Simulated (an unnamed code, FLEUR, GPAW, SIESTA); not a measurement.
# One structure in several programs: Ba₃ZnN₂O (P4/mmm, 7 atoms in the cell)

Self-consistent single point.

```
Ba3ZnN2O
1.0
    4.09084     0.00000     0.00000
    0.00000     4.09084     0.00000
    0.00000     0.00000     9.16087
Ba Zn N O
3 1 2 1
Direct
  0.00000   0.00000   0.21788
  0.00000   0.00000   0.78212
  0.50000   0.50000   0.50000
  0.50000   0.50000   0.00000
  0.50000   0.50000   0.80054
  0.50000   0.50000   0.19946
  0.00000   0.00000   0.50000
```

Shared settings, as the unnamed code writes them: kpoints.mp_grid.grid = 2 2 1; scf.occupations.method = fermi_dirac; scf.occupations.width = 0.0015 Ry. Potentials and cutoffs stand in the table.

```csv
code,model,largest force (eV/Å),gap on the mesh (eV),cutoff
GPAW,"PBEsol, GPAW PAW datasets PBEsol (made by gpaw-setup)",0.483,0.699,950 eV
SIESTA,"GGA PBEsol, numerical atomic orbitals TZP, PseudoDojo PBEsol standard norm-conserving potentials (rewritten from UPF to PSML)",0.808,0.515,grid 350 Ry
FLEUR,"PBEsol, all-electron FLAPW (FLEUR), scalar-relativistic valence",0.429,0.799,Kmax 4.7 1/bohr
unnamed code,"PBEsol, PAW files made with PBE",0.459,0.791,default
```

Size of the force on each atom (eV/Å): Sizes of forces hide their directions.

| code | Ba1 | Ba2 | Ba3 | Zn4 | N5 | N6 | O7 |
|---|---|---|---|---|---|---|---|
| GPAW | 0.141 | 0.141 | 0.000 | 0.000 | 0.483 | 0.483 | 0.000 |
| SIESTA | 0.808 | 0.808 | 0.000 | 0.000 | 0.217 | 0.217 | 0.000 |
| FLEUR | 0.205 | 0.205 | 0.000 | 0.000 | 0.429 | 0.429 | 0.000 |
| unnamed code | 0.234 | 0.234 | 0.000 | 0.000 | 0.459 | 0.459 | 0.000 |

Gaps are read on the mesh. On the denser 6 6 3 mesh the gap is smaller in GPAW, FLEUR and the unnamed code but larger in SIESTA, so these values are not converged in the mesh.

The spread over the programs that give each value: largest force within 0.379 eV/Å; gap on the mesh within 0.284 eV.

SIESTA uses small atom-centred bases, whose incompleteness enters pressures, forces and empty levels differently from a plane-wave cutoff. FLEUR treats all electrons, but the usual bases taken here (sphere radii, linearisation, local orbitals, empty states) were not tested for convergence, so the values are no reference for the others. In the gap, SIESTA (by 0.231) lies more than 0.12 eV from the median of the plane-wave programs. In the force vectors, SIESTA (by 0.995) lies more than 0.08 eV/Å from the median of the plane-wave programs.

On the base mesh (6 6 3) the same programs gave: the unnamed code pressure -1.72 GPa (without the Pulay correction; -1.56 GPa with it), gap on the mesh 0.599 eV; GPAW gap on the mesh 0.535 eV; FLEUR gap on the mesh 0.603 eV; SIESTA pressure 1.96 GPa, gap on the mesh 0.561 eV.

On the base mesh the largest force is only 0.089 eV/Å in the unnamed code and 0.009 eV/Å in GPAW, so most of the force that these two give in the table comes from the coarse 2 2 1 mesh, not from the structure. The table compares the programs at equal settings.

The starting cell comes from a database of computed structures (which also holds hypothetical and non-ambient phases and stackings), without a prior relaxation at this level. Its lattice was rescaled by a random factor within 2.5 % of one.

Left out of this page: CP2K (on another mesh).

Keys are those of the unnamed code.
